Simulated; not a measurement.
## Response to strain in Pt

Consider Pt in the fcc (Cu type) structure (space group Fm-3m, No. 225; a = 3.9418 Å; relaxed with 0.1 eV smearing).

Strains are applied to the cell and any free atomic positions relax.

Method: r2SCAN (PAW, no spin-orbit coupling).

Candidates:
(a) isotropic strain −3.00 %
(b) isotropic strain −0.50 %
(c) isotropic strain −2.50 %
(d) isotropic strain −1.50 %
(e) isotropic strain −1.00 %

Notes on the quantities. energy relative to the base: free energy F.

Question: Order them by energy relative to the base, highest first.

Answer: (a) isotropic strain −3.00 % (+120 meV/atom), (c) isotropic strain −2.50 % (+81 meV/atom), (d) isotropic strain −1.50 % (+28 meV/atom), (e) isotropic strain −1.00 % (+12 meV/atom), (b) isotropic strain −0.50 % (+3.0 meV/atom)

No phonon test of stability was made. All final runs are without spin polarisation.
